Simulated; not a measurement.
Start from InN in the wurtzite structure (space group P6_3mc, No. 186; a = 3.581 Å, c = 5.788 Å).

(Cell as relaxed with PBE.)

Levels (PAW, earlier PAW set): PBE (420 eV, spin-orbit coupling left out); PBEsol (420 eV, no spin-orbit coupling).

Each level relaxes its own structure.

```csv
base,PBE,PBEsol
volume per atom,16.07 Å³,15.48 Å³
lattice parameter a,3.581 Å,3.537 Å
band gap,zero,zero
```

The change: every lattice vector is shortened by 4.52 %, atoms relaxed at fixed cell.

```csv
quantity,PBE,PBEsol
"pressure (mean of the normal stresses, compression positive)",23.3 GPa,25.9 GPa
energy relative to the base (free energy F),+133 meV/atom,+143 meV/atom
"valence-band top at Γ (three highest levels, from the VBM)","0.00, 0.00, -0.09 eV","0.00, 0.00, -0.10 eV"
```

PBE's pressure lies 2.55 GPa below PBEsol's; PBE's energy relative to the base lies 9.3 meV/atom below PBEsol's. Neither level is exact; PBEsol is the comparison here, not a measurement.

The cells carry an imposed strain or load. No phonon test of stability was made. All final runs are without spin polarisation. A zero or small gap of InN can be the functional's error rather than a property of the material.
